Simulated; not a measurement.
Unnamed-code run on Cs2MnF6 (P1, 9 atoms in the cell): self-consistent single point.

Method: PBEsol+U, default PAW files made with PBE (plane waves; the unnamed code).

```yaml
crystal:
  lattice:
    - [0.00000, 4.45415, 4.45415]
    - [4.45415, 0.00000, 4.45415]
    - [4.45415, 4.45415, 0.00000]
  atoms:
    - { symbol: Cs, position: [0.24576, 0.25151, 0.25300] }
    - { symbol: Cs, position: [0.75121, 0.75130, 0.74814] }
    - { symbol: Mn, position: [0.00003, 0.00628, 0.00253], spin: 4.0 }
    - { symbol: F, position: [0.80108, 0.20430, 0.79332] }
    - { symbol: F, position: [0.20218, 0.79065, 0.20560] }
    - { symbol: F, position: [0.79049, 0.20681, 0.20517] }
    - { symbol: F, position: [0.20514, 0.79114, 0.79743] }
    - { symbol: F, position: [0.80110, 0.79526, 0.20127] }
    - { symbol: F, position: [0.20301, 0.20275, 0.79354] }
```
(The spins are starting values, not results.)

Reference input (self-consistent single point, DFT, PBEsol+U, plane waves, default PAW files made with PBE): basis.ecutwfc = 30.9 Ry; kpoints.mp_grid.grid = 3 3 3; hamiltonian.xc = pbesol; hamiltonian.pseudopotentials = {kind: paw} (the program's default PAW files); hamiltonian.hubbard.sites = [{species: Mn, l: d, u_eff: 3.9}] eV; magnetization.spin_polarized = true; scf.occupations.method = gaussian; scf.occupations.width = 0.0015 Ry. This run's input differs from it in these lines:

Unnamed-code input:
```diff
@@ -17,3 +17,3 @@
 basis:
-  ecutwfc: 30.9 Ry
+  ecutwfc: 21.7 Ry
 kpoints:
```

The program printed (abridged):

```
SCF iter   1: F=—  HF=-19857.513613 eV  |F-HF|=—  |Δ(HF+E_count)|=         —  Δρ=1.71e-1 (↑1.05e-1 ↓1.71e-1)  dr2=1.21e2  dr2_m=3.16e0  M=2.954 μB ∫|m|=3.486 μB  β_m=0.30  ethr=3.10e-3  ⟨swp⟩=7.2  Hψ=5744  notcnv=0  defer=4
all-band conjugate gradients solve this SCF's bands
preconditioner: auto → Resta (q_TF=auto, 2.365 Å⁻¹)
spin=Collinear: Resta preconditioning applied to the charge; magnetization (m = ρ↑ − ρ↓) channel mixes plain (no charge-response kernel on spin).
   [... lines left out ...]
Mixer restart at iter 17: flushing history
SCF iter  18: F=-19843.438470 eV  HF=-19843.438470 eV  |F-HF|=5.30e-7  |Δ(HF+E_count)|=   8.89e-8  Δρ=9.35e-6 (↑9.35e-6 ↓8.57e-6)  dr2=5.60e-7  dr2_m=2.06e-9  M=3.000 μB ∫|m|=3.384 μB  β_m=1.00  ethr=3.95e-11  ⟨swp⟩=2.0  Hψ=2261  notcnv=0  κ⁻¹=1.0e0(r=1)
SCF iter  19: F=-19843.438470 eV  HF=-19843.438470 eV  |F-HF|=3.56e-9  |Δ(HF+E_count)|=   9.04e-8  Δρ=1.10e-6 (↑1.10e-6 ↓5.49e-7)  dr2=4.09e-9  dr2_m=1.89e-10  M=3.000 μB ∫|m|=3.384 μB  ethr=3.95e-11  ⟨swp⟩=1.1  Hψ=3797  notcnv=0
SCF 1 converged in 19 iterations: F = -19843.438470 eV  dr2 = 4.09e-9
an eigenvalue changed by more than its tolerance at an iteration that met the thresholds in force, so the SCF went on 2 times, its first undamped step at …
Magnetization: 3.0000 μB (39.0000 up, 36.0000 down)
Absolute magnetization: 3.4043 μB (∫|ρ↑−ρ↓|, with the PAW one-centre terms)
Spin contamination: 0.0536 ħ² per cell (⟨S²⟩ above its minimum at these occupations)
Per-site moments (μB) at R_I (Å): [(0.002029245049061369, 1.291712705382993), (0.0020501084912425624, 1.3017749708068291), (2.4989913654297617, 0.7343682737082851), (0.002318672293299409, 0.750211136884534), (0.007376192918992478, [...]
Free energy (F): -19843.438470 eV
Internal energy: -19843.438470 eV  (E = F + TS)
   [... lines left out ...]
Fermi energy:    2.955521 eV
   [... lines left out ...]
--- Stress (GPa, compression-positive) ---
       -1.109064       0.158797      -0.110444
        0.158797      -0.235351       0.301227
       -0.110444       0.301227       0.348449
  P = ⅓ Tr σ = -0.3320 GPa (-3.320 kbar)
  The stress holds the Pulay correction. Without it, at fixed plane waves, as pw.x and ABINIT print it: P = -27.2925 GPa
Occupation matrices written to occupation_matrices
```

The run converged in 19 iterations. 

The starting cell comes from a database of computed structures (which also holds hypothetical and non-ambient phases and stackings), without a prior relaxation at this level. Its atoms were displaced at random from the sites of space group no. 225. With one magnetic atom in the cell only a parallel order is possible. With U or open f shells several self-consistent states can exist. Forces in this geometry exceed 1 eV/Å. The unnamed code's pressure includes its estimate of the finite-basis (Pulay) stress. Without the estimate this run gives -27.29 GPa. The cutoff lies below the one recommended for these files, and the pressure isn't converged even with the estimate: the reference input at 30.9 Ry gives +0.39 GPa, of the opposite sign. The total energy isn't converged either (-19848.246 eV at 30.9 Ry).

These are the values that this program gave, and no reference: magnets with a U can end in a higher state.

Cost on one core of a shared machine: roughly 40 s.
